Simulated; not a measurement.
Cubic perovskite LaAlO₃ (cubic high-temperature phase) was calculated with r²SCAN (plane waves, PAW).

Settings: plane-wave cutoff 600 eV, 6×6×6 k mesh, scalar-relativistic PAW data made under PBE.

Computed at the level's own relaxed cell.

Hill averages of the elastic tensor: K = 212.0 GPa, G = 143.8 GPa. Volume 10.860 Å³/atom, mean atomic mass 42.777 u.

Work out the density, the sound velocities of a polycrystal and the elastic Debye temperature at this level.

ρ = 1.66054 × 42.777/10.860 = 6.541 g/cm³. v_l = √[(K + 4G/3)/ρ] = 7.856 km/s and v_t = √(G/ρ) = 4.689 km/s. The mean follows from 3/v_m³ = 1/v_l³ + 2/v_t³: v_m = 5.190 km/s. Θ_D = (ħ/k_B) v_m (6π²/V)^(1/3) = 76.38 K Å s/km × 5.190 × 1.7601 Å⁻¹ = 698 K, counting all atoms of the cell.

Note: the relaxation could not lower the start's symmetry, so the cell can be a saddle point above a distorted one.
